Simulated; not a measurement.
**Lu: response to strain**

Consider Lu in the hcp (Mg type) structure (space group P6_3/mmc, No. 194; a = 3.4432 Å, c = 5.3669 Å; relaxed with 0.1 eV smearing). Axes: x lies along a and z along c of the hexagonal cell.

Strains are applied to the cell and any free atomic positions relax.

The values are results of Kohn–Sham DFT with the PBEsol functional, run with PAW and 420 eV plane waves, without spin-orbit coupling, not measurements.

Notes on the quantities. energy relative to the base: free energy F.

```tsv
uniaxial strain ε_xx (%)	energy relative to the base (meV/atom)
-3	8.0
-2.5	5.5
-2	3.5
-1.5	?
-1	0.9
-0.5	0.2
0	0.0
```

Problem. Fit ΔE = Aε² + Bε³ (ε in %) to the rows shown and predict the withheld row.

Solution. Least squares on the printed values gives A = 0.853 and B = -0.012 meV/atom (largest residual 0.0 meV/atom); this predicts 2.0 meV/atom, and the run gives 1.9 meV/atom, in agreement.

Stability against distortions was not tested.
